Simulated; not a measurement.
We look at the formation energy of ZnGeP2 (chalcopyrite, I-42d) from the elements. Reaction: 2 P (black phosphorus) + Zn (hcp) + Ge (diamond) → ZnGeP2 (chalcopyrite). A negative value means that the right-hand side lies lower. The value is per atom of the solid.

ZnGeP2 (chalcopyrite, I-42d), 8 atoms in the cell, k-point mesh 8×8×8 on the run's own vectors.
```xyz
8
Lattice="5.4316 0.0000 0.0000 0.0000 5.4316 0.0000 -2.7158 -2.7158 5.3567" Properties=species:S:1:pos:R:3 pbc="T T T"
Zn     0.0000     2.7158     2.6783
Zn     0.0000     0.0000     0.0000
Ge     2.7158     0.0000     2.6783
Ge     2.7158     2.7158     0.0000
P      4.0606     1.3579     1.3392
P      1.3579     1.3448     4.0175
P      1.3710     4.0737     1.3392
P     -1.3579    -1.3448     4.0175
```

P (black phosphorus, Cmce), 4 atoms in the cell, k-point mesh 10×8×10 on the run's own vectors. Conventional cell: a = 3.3227 Å, b = 10.1944 Å, c = 4.1607 Å, α = 90.00°, β = 90.00°, γ = 90.00°.

Zn (hcp, P6₃/mmc), 2 atoms in the cell, k-point mesh 30×30×12 on the run's own vectors. Conventional cell: a = b = 2.6183 Å, c = 4.8027 Å, α = β = 90.00°, γ = 120.00°.

Ge (diamond, Fd-3m), 2 atoms in the cell, k-point mesh 10×10×10 on the run's own vectors. Conventional cell: a = 5.6998 Å, b = 5.6998 Å, c = 5.6998 Å, α = 90.00°, β = 90.00°, γ = 90.00°.

All numbers come from an electronic-structure code, plane waves with PAW, the program's default PAW set, cutoff 420 eV. The structures are at rest with PBE+D3(BJ); other levels are single points on them. HSE06 runs on coarser k-point meshes, mended by the PBE difference between the two meshes. Some cells are metallic or hold partly filled levels, where a hybrid on a coarse mesh is less sure. Neutral cells; Fermi-Dirac smearing of at most 0.10 eV in the solids, energies taken to zero width. The lattices are those relaxed with PBE+D3(BJ), so at other levels the solids can be strained, which adds to the spread. A dispersion term (D3(BJ), or D4 for r2SCAN) was computed beside these levels and is taken off wherever the name lacks it. Static lattices, no vibrational contributions. No structure search was made; lower ones may exist. The state moves with the level: Ge (diamond) is free of partly filled levels with HSE06 but metallic or partly filled with PBE.

Question: Estimate the value that PBE+D3(BJ) returns for this input.

Answer: -0.21 eV/atom, for 2 P (black phosphorus) + Zn (hcp) + Ge (diamond) → ZnGeP2 (chalcopyrite).

Question: List the value at the remaining levels and say how far they part.

Answer: 
| Method | value (eV/atom) | less PBE+D3(BJ) |
|---|---|---|
| HSE06 | -0.30 | -0.09 |

The levels span 0.09 eV/atom, from HSE06 (-0.30) to PBE+D3(BJ) (-0.21).
